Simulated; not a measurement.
## Carrier properties of GaP (Imm2)

Consider the following.

```
GaP
1.0
    0.02080     2.73952     2.70142
    2.73952     0.02080     2.70142
    2.76032     2.76032     0.00000
Ga P
1 1
Direct
  0.00107   0.00107   0.99893
  0.24893   0.24893   0.25107
```

All values below come from PBEsol with spin-orbit coupling, rigid bands (plane waves, PAW). Condition of this run: uniaxial stress along [110] of -2 GPa (compression positive) (the target of the relaxation). Cell: cell and atoms relaxed with PBEsol, then loaded as said.

The band gap is 1.30 eV. The electron conductivity mass (300 K, dilute) is 0.25 (x), 0.25 (y), 1.95 (z) mₑ. Here x, y and z are the Cartesian axes of the cell above. Under this stress x and y are not principal axes: for electrons and holes alike, the masses along [110] and [1-10] differ from each other, though those along x and y are equal. The hole conductivity mass (300 K, dilute) is 0.46 (x), 0.46 (y), 0.43 (z) mₑ, the effective density of states N_c (300 K) is 1.6e19 cm⁻³ and the effective density of states N_v (300 K) comes out as 1.1e19 cm⁻³. The density-of-states mass, electrons comes out as 0.76 mₑ and the density-of-states mass, holes comes out as 0.57 mₑ. The Seebeck coefficient, n-type 1e19 cm⁻³, 300 K is -273 μV/K and the best n-type power factor at 300 K for τ = 10 fs (best of x, y and z, not of all directions; densities from 1e16 to 1e21 cm⁻³ tried, whether or not they can be reached) is 22 μW/(cm·K²) at 3e20 cm⁻³. The Seebeck coefficient, p-type 1e19 cm⁻³, 300 K is 293 μV/K. The best p-type power factor at 300 K for τ = 10 fs (best of x, y and z, not of all directions; densities from 1e16 to 1e21 cm⁻³ tried, whether or not they can be reached) comes out as 13.2 μW/(cm·K²) at 3e20 cm⁻³.

Rigid bands; masses and Seebeck coefficients take one relaxation time τ for all states and one kind of carrier; polarons and phonon drag are left out.
